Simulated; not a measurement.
## A computed series for Al3Ni: pressure series

Consider Al3Ni (space group Pnma, No. 62; non-magnetic; a cell from a computed database, its experimental status unchecked).

```yaml
crystal:
  lattice:
    - [6.58310, 0.00000, 0.00000]
    - [0.00000, 7.31684, 0.00000]
    - [0.00000, 0.00000, 4.76910]
  atoms:
    - { symbol: Al, position: [0.00976, 0.25000, 0.91480] }
    - { symbol: Al, position: [0.99024, 0.75000, 0.08520] }
    - { symbol: Al, position: [0.49024, 0.75000, 0.41480] }
    - { symbol: Al, position: [0.50976, 0.25000, 0.58520] }
    - { symbol: Al, position: [0.17121, 0.44380, 0.36560] }
    - { symbol: Al, position: [0.82879, 0.55620, 0.63440] }
    - { symbol: Al, position: [0.32879, 0.55620, 0.86560] }
    - { symbol: Al, position: [0.67121, 0.44380, 0.13440] }
    - { symbol: Al, position: [0.67121, 0.05620, 0.13440] }
    - { symbol: Al, position: [0.32879, 0.94380, 0.86560] }
    - { symbol: Al, position: [0.82879, 0.94380, 0.63440] }
    - { symbol: Al, position: [0.17121, 0.05620, 0.36560] }
    - { symbol: Ni, position: [0.87068, 0.25000, 0.44281] }
    - { symbol: Ni, position: [0.12932, 0.75000, 0.55719] }
    - { symbol: Ni, position: [0.62932, 0.75000, 0.94281] }
    - { symbol: Ni, position: [0.37068, 0.25000, 0.05719] }
```

Cell and atoms are relaxed at each pressure.

Calculations: PBEsol, PAW, 420 eV (without spin-orbit coupling).

```json
[
 {"pressure (GPa)": "-2", "volume per atom (Å³/atom)": "14.604"},
 {"pressure (GPa)": "-1", "volume per atom (Å³/atom)": "14.476"},
 {"pressure (GPa)": "0", "volume per atom (Å³/atom)": "14.357"},
 {"pressure (GPa)": "0.3", "volume per atom (Å³/atom)": "14.322"},
 {"pressure (GPa)": "0.7", "volume per atom (Å³/atom)": "14.276"},
 {"pressure (GPa)": "1.5", "volume per atom (Å³/atom)": "14.186"},
 {"pressure (GPa)": "3", "volume per atom (Å³/atom)": "14.024"},
 {"pressure (GPa)": "5", "volume per atom (Å³/atom)": "?"},
 {"pressure (GPa)": "10", "volume per atom (Å³/atom)": "13.376"}
]
```

Task: Fit the third-order Birch–Murnaghan form P(V) = (3B₀/2)[(V₀/V)^(7/3) − (V₀/V)^(5/3)]·[1 + (3/4)(B₀′ − 4)((V₀/V)^(2/3) − 1)] (squares taken in P) to the rows shown and predict the withheld row.

Result: Least squares on the printed values gives V₀ = 14.357 Å³/atom, B₀ = 122 GPa, B₀′ = 4.2; this predicts 13.823 Å³/atom, and the run gives 13.822 Å³/atom, in agreement.

Load acts through the strain it causes; cell and atoms are relaxed under it. No phonon test of stability was made. Competing high-pressure phases were not computed. Starting moments died away, wholly or in part, for the base; another magnetic solution may exist. All final runs are without spin polarisation.
